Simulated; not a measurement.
We look at the energy of magnetic order in MnO at one held lattice: antiferromagnetic cell A less ferromagnetic cell B. The value is E(A) − E(B), in meV per atom.

A: MnO (rock salt, Fm-3m), 16 atoms in the cell, strained: lattice held at the given values; spin state with PBE: moments up on 4 and down on 4 atoms, net moment 0.0 μB a cell, k-point mesh 6×6×6 on the run's own vectors.
```yaml
crystal:
  lattice:
    - [6.17961, 0.00000, 0.00000]
    - [3.08981, 5.35170, 0.00000]
    - [3.08981, 1.78390, 5.04563]
  atoms:
    - { symbol: Mn, position: [0.00000, 0.00000, 0.00000] }
    - { symbol: O, position: [0.75000, 0.25000, 0.25000] }
    - { symbol: Mn, position: [0.00000, 0.00000, 0.50000] }
    - { symbol: O, position: [0.75000, 0.25000, 0.75000] }
    - { symbol: Mn, position: [0.00000, 0.50000, 0.00000] }
    - { symbol: O, position: [0.75000, 0.75000, 0.25000] }
    - { symbol: Mn, position: [0.00000, 0.50000, 0.50000] }
    - { symbol: O, position: [0.75000, 0.75000, 0.75000] }
    - { symbol: Mn, position: [0.50000, 0.00000, 0.00000] }
    - { symbol: O, position: [0.25000, 0.25000, 0.25000] }
    - { symbol: Mn, position: [0.50000, 0.00000, 0.50000] }
    - { symbol: O, position: [0.25000, 0.25000, 0.75000] }
    - { symbol: Mn, position: [0.50000, 0.50000, 0.00000] }
    - { symbol: O, position: [0.25000, 0.75000, 0.25000] }
    - { symbol: Mn, position: [0.50000, 0.50000, 0.50000] }
    - { symbol: O, position: [0.25000, 0.75000, 0.75000] }
```
Directions of the spins with PBE, in the order of the atoms (0 for none): + 0 - 0 - 0 + 0 - 0 + 0 + 0 - 0.

B: MnO (rock salt, Fm-3m), 2 atoms in the cell, strained: lattice held at the given values; metallic (partly filled levels) with PBE; spin state with PBE: net moment 4.6 μB a cell, k-point mesh 12×12×12 on the run's own vectors.
```xyz
2
Lattice="3.0898 0.0000 0.0000 1.5449 2.6759 0.0000 1.5449 0.8920 2.5228" Properties=species:S:1:pos:R:3 pbc="T T T"
Mn     0.0000     0.0000     0.0000
O      3.0898     1.7839     1.2614
```

Plane-wave PAW calculations with the program, its default PAW set, cutoff 420 eV, 500 eV for r2SCAN. The structures are at rest with PBE, within the held lattices; other levels are single points on them. HSE06 runs on coarser k-point meshes, mended by the PBE difference between the two meshes. Neutral cells; Fermi-Dirac smearing of at most 0.05 eV in the solids, energies taken to zero width. The lattices are those relaxed with PBE or held as stated, so at other levels the solids can be strained, which adds to the spread. A dispersion term (D3(BJ), or D4 for r2SCAN) was computed beside these levels and is taken off wherever the name lacks it. Static lattices, no vibrational contributions. Cells are local rest points, mostly with their start's symmetry. No Hubbard U is applied. Spin states are those reached from the starting moments, not proven ground states. The state moves with the level: B has a net moment of 5.0 μB with r2SCAN and 4.6 μB with PBE. The state moves with the level: B is free of partly filled levels with HSE06 but metallic or partly filled with PBE; B has a net moment of 5.0 μB with HSE06 and 4.6 μB with PBE. Where moments are parallel, another order may lie lower. No phonons were computed, so the higher form may be unstable once its symmetry is let go. A is a 2×2×2 supercell of B with the same lattice and atomic sites, so the difference comes from the magnetic order, not from strain.

**Question.** Predict the value from r2SCAN.

**Answer.** -68 meV/atom for A less B, so the antiferromagnetic order (A) lies lower than the ferromagnetic one (B).

**Question.** List the value at the remaining levels and say how far they part.

**Answer.** 
| Level | value (meV/atom) | less r2SCAN |
|---|---|---|
| PBE | -73 | -5 |
| HSE06 | -59 | 9 |

The levels span 14 meV/atom, from PBE (-73) to HSE06 (-59).
